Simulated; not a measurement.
Base system: Sn in the diamond structure (space group Fd-3m, No. 227; a = 6.6562 Å; relaxed with 0.1 eV smearing). Axes: x, y, z lie along the cube axes.

Structures relaxed with PBE (PAW, without spin-orbit coupling).

Base:

Simulated powder pattern, Cu Kα1, λ = 1.54056 Å (kinematic, ideal powder, no thermal factors, no anomalous dispersion; the 8 strongest lines at most, above 2 %, up to 2θ = 90°):

```json
[
 {"2θ (°)": "23.13", "I/Imax (%)": "100", "hkl": "(111)"},
 {"2θ (°)": "38.21", "I/Imax (%)": "81", "hkl": "(220)"},
 {"2θ (°)": "45.14", "I/Imax (%)": "50", "hkl": "(311)"},
 {"2θ (°)": "55.15", "I/Imax (%)": "14", "hkl": "(400)"},
 {"2θ (°)": "60.59", "I/Imax (%)": "20", "hkl": "(331)"},
 {"2θ (°)": "69.07", "I/Imax (%)": "27", "hkl": "(422)"},
 {"2θ (°)": "73.93", "I/Imax (%)": "15", "hkl": "(333)"},
 {"2θ (°)": "86.41", "I/Imax (%)": "15", "hkl": "(531)"}
]
```

After one change:

Simulated powder pattern, Cu Kα1, λ = 1.54056 Å (kinematic, ideal powder, no thermal factors, no anomalous dispersion; the 8 strongest lines at most, above 2 %, up to 2θ = 90°):

```tsv
2θ (°)	I/Imax (%)
22.89	100
23.29	34
37.72	55
38.23	53
44.58	17
44.80	35
54.80	18
68.44	18
```

Question: Which of these changes matches the shifts?
(A) biaxial strain +1.67 %, plane normal [111], relaxed out of plane
(B) biaxial strain −2.08 %, plane normal [111], relaxed out of plane
(C) biaxial strain +2.08 %, plane normal [111], relaxed out of plane
(D) biaxial strain +1.25 %, plane normal [111], relaxed out of plane

Answer: D, biaxial strain +1.25 %, plane normal [111], relaxed out of plane. Its volume per atom is 37.53 Å³ against 36.86 Å³, and its space group is R-3m (No. 166).

Stability against distortions was not tested.
